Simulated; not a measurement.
**B20 RhSi (1 1 1) on silicon (1 1 1) (film strained to the substrate, faces as cut)**

A periodic stack without vacuum, B20 RhSi (1 1 1) on silicon (1 1 1) (film strained to the substrate, faces as cut): substrate slab Si30, film Si16Rh16, surface cells [[1, -2], [1, 1]] and [[0, -1], [1, 0]], film strained by +0.4 and +0.4 %, faces Si/Si and RhSi/Si as cut (like faces can put a slab off its formula).

The start was prepared with a machine-learned potential, and the result is one local minimum, with the in-plane cell held and forces under 0.04 eV/Å; the film can end far from its bulk form.

Method: PBE (plane waves to 420 eV, PAW). Scalar-relativistic, without spin–orbit coupling; the runs are not spin-polarised; PBE gaps are too small against experiment. Its k-point mesh 5×5×1, Fermi–Dirac width 0.05 eV.

The interface area is 38.9 Å². The period comes out as 26.94 Å and the gaps between the outermost planes at the two interfaces is 0.68 and 1.50 Å. The Rh–Si contacts across the interfaces within 1.22 times the sum of covalent radii comes out as 12, mean 2.42 Å and the Si–Si contacts across the interfaces within 1.22 times the sum of covalent radii is 9, mean 2.52 Å. The estimate of the barrier comes out as withheld, since the two interfaces are unlike and the slope of the mean potential energy in the substrate comes out as +1.2 MV/cm × e.

```xyz
62
Lattice="6.6986 -0.0015 0.1022 -3.3508 5.7996 0.1383 -0.4293 2.9694 27.0445" Properties=species:S:1:pos:R:3 pbc="T T T"
Si     6.6287     1.5106     0.8132
Si     3.1973     4.7227     0.8662
Si    -1.2197     5.9508     0.8383
Si     6.2157     2.0350     3.0787
Si     2.8457     4.0124     3.0893
Si    -0.5301     5.9056     3.0978
Si     5.0610     3.9464     3.9126
Si     1.7039     5.8987     3.9268
Si     1.7284     2.0316     3.7978
Si     5.0355     3.8607     6.2813
Si     1.6594     5.8211     6.2946
Si     1.6973     1.9632     6.1678
Si     3.9018     5.7895     7.0808
Si     3.9022     1.9220     7.0209
Si     0.5529     3.8561     7.0031
Si     3.8666     5.7117     9.4568
Si     3.8673     1.8434     9.3875
Si     0.5183     3.7769     9.3626
Si     6.1011     1.8171    10.1796
Si     2.7323     3.7642    10.1900
Si    -0.6189     5.6726    10.1983
Si     6.0670     1.7330    12.5469
Si     2.6964     3.6884    12.5580
Si    -0.6623     5.5924    12.5652
Si     4.9090     3.6222    13.3751
Si     1.5568     5.6005    13.3860
Si     1.5987     1.7133    13.2581
Si     4.6463     3.4127    15.7135
Si     1.4805     5.7638    15.7413
Si     1.7604     1.5329    15.6043
Si     1.9911     5.1452    18.2631
Si    -2.3775     7.0311    18.2532
Si     4.7896     4.0678    18.2724
Si     0.3873     3.5348    16.3360
Rh     2.0443     7.5236    17.4090
Rh    -0.3458     5.8482    17.3118
Rh     2.7591     2.9646    17.2766
Rh     3.7316     5.4792    16.4624
Si     5.3346     3.1359    20.9318
Si     0.9213     4.9651    20.9233
Si    -1.9871     7.8736    20.9732
Si     0.3333     7.3155    19.2444
Rh    -1.3477     5.5803    20.0571
Rh     3.0235     3.7848    20.0733
Rh     2.6333     6.6974    20.1606
Rh     0.3401     3.4568    18.9328
Si    -1.4190     6.9156    23.6547
Si     4.2381     2.9540    23.6133
Si     1.3266     5.8374    23.6617
Si     3.6414     5.2911    21.9731
Rh     1.9648     3.5268    22.7637
Rh     2.9533     7.5684    22.9115
Rh    -0.7384     4.6917    22.7581
Rh     0.2926     7.2299    21.7915
Si     1.7542     4.9952    26.2961
Si    -2.3456     6.8000    26.2938
Si     4.6149     3.6523    26.3068
Si     0.2517     3.2679    24.6019
Rh     2.0161     7.3313    25.6546
Rh    -0.4590     5.4535    25.5538
Rh     2.5072     2.7305    25.5101
Rh     3.6019     5.2078    24.5044
```
